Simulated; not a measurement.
Base system: LaOF (space group P4/nmm, No. 129; a = 4.040 Å, c = 5.778 Å; a cell from a computed database, its experimental status unchecked). Axes: x, y, z lie along a, b, c of the conventional cell.

Perturbation: biaxial strain +0.87 %, plane normal [001], relaxed out of plane (Cartesian); in-plane vectors clamped, the third vector and the atoms free.

Levels (PAW): PBEsol (420 eV, scalar-relativistic without spin-orbit coupling); r2SCAN (500 eV, scalar-relativistic without spin-orbit coupling); HSE06 (420 eV, scalar-relativistic without spin-orbit coupling).

At the geometry relaxed with PBEsol, these levels gave the following band gaps, in shuffled order: (a) 6.40 eV, (b) 4.61 eV, (c) 5.11 eV.

Problem. Match each gap to its level.

Solution. (a) HSE06; (b) PBEsol; (c) r2SCAN.

Single points use the geometry relaxed with PBEsol. HSE06 was sampled on its mesh, a few special points and the semilocal edge points, so its gap is an upper bound. Whether these cells are dynamically stable was not tested.
